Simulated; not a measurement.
A run: Ag2S in the cubic antifluorite structure (not acanthite, the monoclinic phase stable at room temperature) with a change (biaxial strain −0.97 %, plane normal [110]); r2SCAN (plane waves to 500 eV, PAW, no spin-orbit coupling).

Input:

Input:
```yaml
crystal:
  lattice:
    - [4.3354404696, 0, 0]
    - [0, 6.131238711, 0]
    - [2.1677202348, 3.0656193555, 2.1995695021]
  atoms:
    - { symbol: S, position: [0, 0, 0] }
    - { symbol: Ag, position: [0.5, 0.75, 0] }
    - { symbol: Ag, position: [0.5, 0.25, 0] }
basis: { ecutwfc: 500, ecutrho_ratio: 4, xc_grid: 4, fft_grid_basis: typed }
kpoints: { mp_grid: { grid: [9, 9, 9] } }
hamiltonian:
  xc: r2scan
  dispersion: none
  pseudopotentials: { kind: paw }
scf: { occupations: { method: fermi_dirac, width: 0.05 } }
relax: { f_tol: 0.005, max_steps: 50, cell: { stress_tol: 0.01, fix: [a, b, gamma] } }
output: { forces: true, stress: true }
checkpoint: { write: state.ck, write_every: 1000 }
```

Output (explanatory and most iteration lines left out):

```
Relaxation: its limit of steps is 50 (relax.max_steps)
Pseudopotential: S, paw, valence charge 6
Pseudopotential: Ag, paw, valence charge 19
Crystal: 3 atoms, lattice volume = 58.468 Å³
Basis set: ecut = 500 eV, 1461 PW (Γ), exchange–correlation on 128×180×128 points (64 copies of the dense FFT grid, shifted against one another)
Bands: 27, of which v1, the nominal top of the filled ones, is band 22 counted from 1 (21 counted from 0)
Symmetry: 8 space group operations
Space group: Immm (ITA 71), of the structure as read, at distance tolerance 3.9e-5 Å
k-points: 125 of 729
Functional: x = r2scan, c = r2scan; τ floored in thin density (d = 2e-4 eV/Å³)
SCF iter   1: F=—  HF=-16113.912852 eV  |F-HF|=—  |Δ(HF+E_count)|=         —  Δρ=1.07e-2  dr2=6.64e-2  dr2_τ=6.76e-3  ethr=1.77e-3  ⟨swp⟩=5.6  Hψ=13729  notcnv=0
SCF iter   2: F=—  HF=-16113.908706 eV  |F-HF|=—  |Δ(HF+E_count)|=   4.15e-3  Δρ=6.59e-3  dr2=1.57e-2  dr2_τ=2.71e-3  ethr=1.51e-4  ⟨swp⟩=2.3  Hψ=6550  notcnv=0  defer=102
SCF 1 converged in 7 iterations: F = -16113.905418 eV  dr2 = 1.79e-9
relax step   1: F+E_penalty+E_count = -16113.90541785 eV  Δ(F+E_penalty+E_count) = +0.000e0 eV  max|allowed force component| = 4.804e-2 eV/Å  Δτ_max = 0.0000 Å  P = +1.113 GPa  Ω = 58.468 Å³  fix = [a, b, gamma]  reactions: a +1.601, b +1.178 GPa  (7 SCF iters, dr2 threshold 1.00e-7 eV, accepted)
[... steps on the carried basis left out ...]
relax step   3: F+E_penalty+E_count = -16113.90742330 eV  Δ(F+E_penalty+E_count) = -3.087e-4 eV  max|allowed force component| = 3.521e-4 eV/Å  Δτ_max = 0.0123 Å  P = +0.425 GPa  Ω = 58.987 Å³  energy of the carried Pulay correction = -1.950e-4 eV  fix = [a, b, gamma]  reactions: a +0.704, b +0.576 GPa  (6 SCF iters, dr2 threshold 4.70e-8 eV, accepted)
Crystal: 3 atoms, lattice volume = 58.987 Å³
SCF iter   1: F=—  HF=-16113.907611 eV  |F-HF|=—  |Δ(HF+E_count)|=         —  Δρ=8.21e-5  dr2=1.26e-7  dr2_τ=4.79e-7  ethr=3.73e-8  ⟨swp⟩=3.3  Hψ=22353  notcnv=0
SCF iter   2: F=—  HF=-16113.907628 eV  |F-HF|=—  |Δ(HF+E_count)|=   1.63e-5  Δρ=4.09e-5  dr2=2.97e-8  dr2_τ=4.09e-7  ethr=2.87e-10  ⟨swp⟩=2.0  Hψ=5060  notcnv=0
SCF 4 converged in 6 iterations: F = -16113.907631 eV  dr2 = 8.22e-13
SCF converged after 6 iterations
Free energy (F): -16113.907631 eV
Internal energy: -16113.906900 eV  (E = F + TS)
E sigma→0 (E₀):  -16113.907265 eV
Entropy (-TS):   -0.000731 eV (-0.244 meV/atom)
Fermi energy:    11.574993 eV
--- Forces (eV/Å), atoms counted from 1 ---
  atom   1  S     -0.00000000     0.00000000     0.00000000
  atom   2  Ag    -0.00000000     0.00027023     0.00000000
  atom   3  Ag     0.00000000    -0.00027023     0.00000000
--- Stress (GPa, compression-positive) ---
        0.704928       0.000000      -0.000000
        0.000000       0.577421      -0.000000
       -0.000000      -0.000000       0.003372
  P = ⅓ Tr σ = 0.4286 GPa (4.286 kbar)
--- Relaxed structure (3 steps of the walk, 3 accepted, 1 SCFs on fresh bases) ---
  cell:  # Å, volume = 58.9870 Å³
    - [4.3354404696, 0.0, 0.0]
    - [0.0, 6.131238711, 0.0]
    - [2.1677202348, 3.0656193555, 2.2190887356630276]
  atoms:
    - { symbol: S, position: [-7.360440890396207e-36, 0.0, 0.0] }
    - { symbol: Ag, position: [0.5, 0.7456211236603508, 0.0] }
    - { symbol: Ag, position: [0.5, 0.2543788763396491, 0.0] }
```

The strained crystal has a gap of only 0.03 eV at this level, less than the smearing width of 0.05 eV. Relaxations keep the symmetry of their start, so a distortion to a lower symmetry or another phase is not found.
